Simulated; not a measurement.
Amorphous cells of 6 compositions: the gap between the highest filled and lowest empty level at the zone centre, by PBE and by a single point of r2SCAN on the same geometry (PBE, scalar-relativistic without spin-orbit coupling (plane waves to 420 eV, PAW); r2SCAN at 500 eV). The networks come from melt-quench runs on the CHGNet potential at compositions and starting densities chosen by hand, with anions pushed apart in the CHGNet dynamics, and DFT then relaxed them. The cells are small and were quenched far faster than real films, so single cells scatter. Defect or tail levels can set these gaps. The rows are the first to finish with both values and no moments.

| cell | PBE gap x (eV) | r2SCAN gap y (eV) |
|---|---|---|
| A (Si30N44Ge3, 3.23 g/cm3) | 0.55 | 0.69 |
| B (Si30N45P3, 2.90 g/cm3) | 0.66 | 0.83 |
| C (Si30N44Zr3, 3.30 g/cm3) | 1.61 | 1.98 |
| D (Si30N45Nb3, 3.27 g/cm3) | 1.76 | 2.04 |
| E (Si30N44Hf3, 3.81 g/cm3) | 1.91 | withheld |
| F (Si30N40, 2.76 g/cm3) | 2.29 | 2.72 |

Question: Fit a straight line through the 5 full rows and predict the withheld value for E (Si30N44Hf3, 3.81 g/cm3).

Answer: Means: x = 1.374, y = 1.652. Slope = Σ(Δx Δy) / Σ(Δx²) = 2.585 / 2.233 = 1.16; the r.m.s. residual is 0.036. Prediction: 1.652 + 1.16 × (1.91 − 1.374) = 2.27. The run gave 2.24, 0.03 below the line.
